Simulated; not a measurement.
# WC: response to strain

Base system: WC (space group P-6m2, No. 187; relaxed with 0.1 eV smearing).

```
WC
1.0
    2.88431     0.00000     0.00000
   -1.44215     2.49788     0.00000
    0.00000     0.00000     2.81153
W C
1 1
Cartesian
  0.00000   0.00000   0.00000
  0.00000   1.66525   1.40577
```

Cartesian axes are those of the cell as printed.

Strains are applied to the cell and any free atomic positions relax; under biaxial strain the out-of-plane vector relaxes too.

Computed with an electronic-structure code, LDA, PAW, cutoff 420 eV, without spin-orbit coupling.

Candidates:
(a) biaxial strain +1.50 %, plane normal [001], relaxed out of plane
(b) biaxial strain +2.00 %, plane normal [001], relaxed out of plane
(c) biaxial strain +3.00 %, plane normal [001], relaxed out of plane

Notes on the quantities. in-plane stress: mean in-plane stress (compression positive).

Q: Order them by in-plane stress, lowest first.

A: (c) biaxial strain +3.00 %, plane normal [001], relaxed out of plane (-24.6 GPa), (b) biaxial strain +2.00 %, plane normal [001], relaxed out of plane (-17.2 GPa), (a) biaxial strain +1.50 %, plane normal [001], relaxed out of plane (-13.2 GPa)

Whether these cells are dynamically stable was not tested. All final runs are without spin polarisation.
